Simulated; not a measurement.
Effect of N interstitial (started 1.95 Å from the nearest host atom), symmetric start on GaN

The reference is an 8-atom supercell of GaN in the wurtzite structure (space group P6_3mc, No. 186; a = 3.183 Å, c = 5.184 Å) at its relaxed geometry.

The change: one N atom is added in an open site, starting 1.95 Å from the nearest host atom, atoms relaxed at fixed cell.

The values are results of r2SCAN/PAW, no SOC, earlier PAW set, not measurements. Γ-centred 5×8×5 mesh, Fermi–Dirac width 0.01 eV.

```tsv
quantity	base	changed	shift
pressure	0.0 GPa	18.3 GPa	+18.3 GPa
largest displacement of a host atom from its site in the perfect cell	–	0.2 Å	–
final site of the added atom	–	2 N at 1.73 Å (periodic images of one host atom) and 5 Ga at 1.90–2.43 Å	–
```

Final structure:

```yaml
crystal:
  lattice:
    - [4.77495, -2.75682, 0.00000]
    - [1.59165, 2.75682, 0.00000]
    - [0.00000, 0.00000, 5.18388]
  atoms:
    - { symbol: Ga, position: [0.18992, 0.50000, 0.01086] }
    - { symbol: Ga, position: [0.66421, 0.00000, 0.98154] }
    - { symbol: Ga, position: [0.83591, 0.50000, 0.52034] }
    - { symbol: Ga, position: [0.32849, 0.00000, 0.50299] }
    - { symbol: N, position: [0.16908, 0.50000, 0.63855] }
    - { symbol: N, position: [0.66266, 0.00000, 0.62741] }
    - { symbol: N, position: [0.83132, 0.50000, 0.14813] }
    - { symbol: N, position: [0.36939, 0.00000, 0.13403] }
    - { symbol: N, position: [0.94903, 0.00000, 0.18695] }
```

Cost of the whole job for the changed cell (relaxation, final SCF and bands): very roughly 22 core-minutes.

Other magnetic orders, which the real material may have, were not ruled out. The cell is only 3.18 Å thick along one axis, so the added N and one host N form an endless N chain, which an isolated interstitial would not have. The values are those of an ordered compound at a high defect concentration; dilute-limit values will differ. A case with no gap was solved on a k-mesh chosen for an insulator, which is coarse for it. The defect started on the symmetric site and kept its symmetry, so it may sit on a saddle; the split interstitial, with two N atoms sharing one N site, was not tried here. Seeded moments were not kept for N interstitial (started 1.95 Å from the nearest host atom). The defect cell is spin-polarised and ends with 0.2 μB, a fractional moment that hangs on the mesh and smearing.
